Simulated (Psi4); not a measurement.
Psi4 1.11, BP86/def2-svp: Cd(fmdH)(Cp) (C1[NH][Cd+]<-[NH]=1.c1cc[cH-]c1), 17 atoms. The geometry is a generated start, not checked to be a minimum at this level.

task: energy
method: bp86
basis: def2-svp
memory: 3 GB
maxiter: 100
keys of the molecule block: symmetry c1
scf_type: df (default)
e_convergence: 1e-06 (default)
d_convergence: 1e-06 (default)
dft_radial_points: 75 (default)
dft_spherical_points: 302 (default)
effective core potentials: those of the basis set, past Kr
basis functions: 183
grid points: 358784

```xyz
17

Cd     0.3298     0.2410     0.1473
C      1.7795     2.0682     1.0505
N      1.1578     1.2379     1.8461
N      1.6139     1.9063    -0.2354
H      2.4124     2.8667     1.4476
H      1.2986     1.3790     2.8379
H      2.1001     2.5571    -0.8389
C     -0.1506    -1.9961    -0.4764
C     -0.3969    -1.2024    -1.6260
C     -1.5042    -0.3712    -1.3524
C     -1.9483    -0.6483    -0.0411
C     -1.1205    -1.6552     0.4987
H      0.5213    -2.8438    -0.4294
H      0.0711    -1.3327    -2.5917
H     -2.0166     0.2510    -2.0731
H     -2.8601    -0.2785     0.4073
H     -1.2872    -2.1790     1.4294
```

Charge 0 and multiplicity 1 are set for this test and not shown to be the ground state.

With the defaults (diis = true, scf_initial_accelerator = adiis, damping_percentage = 0, diis_max_vecs = 10, guess = auto, which took SAD, level_shift = 0, level_shift_cutoff = 0.01, soscf = false, soscf_start_convergence = 0.01) it converges in 11 SCF iterations. One run each on 2 threads, with these changes:
- level_shift = 0.1, level_shift_cutoff = 0.001
- scf_initial_accelerator = none
- diis = false, scf_initial_accelerator = none, damping_percentage = 60
- damping_percentage = 20
- guess = core
- soscf = true, soscf_start_convergence = 0.001
- guess = sap
- diis_max_vecs = 20
- guess = sapgau

Which runs fail or end elsewhere than the default run?

No convergence: diis = false, scf_initial_accelerator = none, damping_percentage = 60 (the run ends without SCF convergence in 100 iterations). The rest reach the solution of the defaults.

| setting | SCF iterations | JK calls | end |
|---|---|---|---|
| soscf = true, soscf_start_convergence = 0.001 | 8 | 19 | same solution |
| the defaults | 11 | 12 | same solution |
| scf_initial_accelerator = none | 11 | 12 | same solution |
| diis_max_vecs = 20 | 11 | 12 | same solution |
| level_shift = 0.1, level_shift_cutoff = 0.001 | 11 | 12 | same solution |
| guess = sap | 17 | 17 | same solution |
| guess = core | 17 | 17 | same solution |
| guess = sapgau | 20 | 20 | same solution |
| damping_percentage = 20 | 23 | 24 | same solution |
| diis = false, scf_initial_accelerator = none, damping_percentage = 60 | 100 | 101 | no convergence |

An SOSCF iteration holds several JK calls; a Hückel guess adds calls on atoms. 1 further run of the study ended by our limits or in an error and is left out.
